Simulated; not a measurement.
Input for a diamond-structure Si/Ge (001) superlattice on Si (12 atomic layers of Si and 4 of Ge per period):

Input:
```yaml
crystal:
  lattice:
    - [3.869042202, 0.0, 0.0]
    - [0.0, 3.869042202, 0.0]
    - [0.0, 0.0, 22.362159991]
  atoms:
    - { symbol: Si, position: [0.0, 0.0, 0.0] }
    - { symbol: Si, position: [0.5, 0.0, 0.0611228] }
    - { symbol: Si, position: [0.5, 0.5, 0.1222456] }
    - { symbol: Si, position: [0.0, 0.5, 0.1833683] }
    - { symbol: Si, position: [0.0, 0.0, 0.2444911] }
    - { symbol: Si, position: [0.5, 0.0, 0.3056139] }
    - { symbol: Si, position: [0.5, 0.5, 0.3667367] }
    - { symbol: Si, position: [0.0, 0.5, 0.4278595] }
    - { symbol: Si, position: [0.0, 0.0, 0.4889823] }
    - { symbol: Si, position: [0.5, 0.0, 0.550105] }
    - { symbol: Si, position: [0.5, 0.5, 0.6112278] }
    - { symbol: Si, position: [0.0, 0.5, 0.6723506] }
    - { symbol: Ge, position: [0.0, 0.0, 0.7362278] }
    - { symbol: Ge, position: [0.5, 0.0, 0.8028595] }
    - { symbol: Ge, position: [0.5, 0.5, 0.8694911] }
    - { symbol: Ge, position: [0.0, 0.5, 0.9361228] }
basis:
  ecutwfc: 420
  ecutrho_ratio: 4
  xc_grid: 2
kpoints:
  mp_grid: { grid: [8, 8, 2] }
hamiltonian:
  xc: pbe
  dispersion: none
  pseudopotentials: { kind: paw }
scf:
  n_extra_bands: 12
  occupations: { method: fermi_dirac, width: 0.01 }
output:
  forces: true
  stress: true
  eigenstates:
    kpoints:
      - [0, 0, 0]
      - [0, 0, 0.5]
      - [0.5, 0.5, 0]
      - [0.5, 0, 0]
      - [0, 0.5, 0]
    e_range: [-4.0, 6.0]
    localisation: true
relax:
  f_tol: 0.02
  max_steps: 60
  cell: { fix: [a, b, angles], stress_tol: 0.08 }
```

Level of theory: PBE (plane waves to 420 eV, PAW). Spin–orbit coupling is left out. Its k-point mesh 8×8×2, Fermi–Dirac width 0.01 eV.

Question: What does the end of the output print (band table and long remarks left out, numbers rounded to eight decimals)?

Answer: 
```
SCF converged after 5 iterations
Free energy (F): -24809.419908 eV
Harris-Foulkes:  -24809.419908 eV  (|F-HF|=3.27e-11)
Internal energy: -24809.419908 eV  (E = F + TS)
E sigma→0 (E₀):  -24809.419908 eV
Fermi energy:    7.091007 eV
--- Per-component energies (eV) ---
  E_band       = -598.631153
  E_kinetic    = 928.184659
  E_local      = -28678.742252  (includes V_loc(G=0)·N_el)
  E_nonlocal   = 1985.856762
  E_hartree    = 13633.729205
  E_xc         = -963.704329
  E_vxc        = -818.323857  (∫ρ·V_xc dr)
  E_paw        = -14233.570599  (= ΣΔE_a)
  E_vpaw       = -1283.064482  (= ΣTr[D̂ρ^β])
  E_aug_tail   = 0.001353  (compensation charges beyond the density's cutoff)
  E_ewald      = 2518.825293
  E_smearing   = 0.000000  (= −TS)
  E_closure    = 0.000000  (closes the sum)
  Σ components = -24809.419908   (vs F -24809.419908, Δ=0.00e0)
--- Forces (eV/Å), atoms counted from 1 ---
  atom   1  Si     0.00000000     0.00000000     0.00187298
  atom   2  Si     0.00000000     0.00000000     0.00055479
  atom   3  Si     0.00000000     0.00000000     0.00470084
  atom   4  Si     0.00000000     0.00000000    -0.00099492
  atom   5  Si     0.00000000     0.00000000    -0.00053979
  atom   6  Si     0.00000000     0.00000000    -0.00018526
  atom   7  Si     0.00000000     0.00000000     0.00018526
  atom   8  Si     0.00000000     0.00000000     0.00053979
  atom   9  Si     0.00000000     0.00000000     0.00099492
  atom  10  Si     0.00000000     0.00000000    -0.00470084
  atom  11  Si     0.00000000     0.00000000    -0.00055479
  atom  12  Si     0.00000000     0.00000000    -0.00187298
  atom  13  Ge     0.00000000     0.00000000    -0.00197935
  atom  14  Ge     0.00000000     0.00000000     0.00319855
  atom  15  Ge     0.00000000     0.00000000    -0.00319855
  atom  16  Ge     0.00000000     0.00000000     0.00197935
  max |Σ_I F_I| component: 8.67e-19 eV/Å
--- Stress (GPa, compression-positive) ---
        1.854181       0.000000       0.000000
        0.000000       1.916572       0.000000
        0.000000       0.000000       0.014515
  P = ⅓ Tr σ = 1.2618 GPa (12.618 kbar)
--- Relaxed structure (2 steps of the walk, 2 accepted, 1 SCFs on fresh bases) ---
  F+E_penalty+E_count = -24809.41990805 eV   max|allowed force component| = 4.701e-3 eV/Å   (the final SCF, on the basis selected at the relaxed cell)
  cell:  # Å, volume = 334.3514 Å³
    - [3.86904220, 0.0, 0.0]
    - [0.0, 3.86904220, 0.0]
    - [0.0, 0.0, 22.33552592]
  atoms:
    - { symbol: Si, position: [0.0, 0.0, -0.00025935] }
    - { symbol: Si, position: [0.5, 0.0, 0.06071484] }
    - { symbol: Si, position: [0.5, 0.5, 0.12196011] }
    - { symbol: Si, position: [0.0, 0.5, 0.18317263] }
    - { symbol: Si, position: [0.0, 0.0, 0.24437572] }
    - { symbol: Si, position: [0.5, 0.0, 0.30557560] }
    - { symbol: Si, position: [0.5, 0.5, 0.36677500] }
    - { symbol: Si, position: [0.0, 0.5, 0.42797488] }
    - { symbol: Si, position: [0.0, 0.0, 0.48917797] }
    - { symbol: Si, position: [0.5, 0.0, 0.55039049] }
    - { symbol: Si, position: [0.5, 0.5, 0.61163576] }
    - { symbol: Si, position: [0.0, 0.5, 0.67260995] }
    - { symbol: Ge, position: [0.0, 0.0, 0.73625881] }
    - { symbol: Ge, position: [0.5, 0.0, 0.80296468] }
    - { symbol: Ge, position: [0.5, 0.5, 0.86938592] }
    - { symbol: Ge, position: [0.0, 0.5, 0.93609179] }
```

Cost: roughly 2.5 core-minutes.
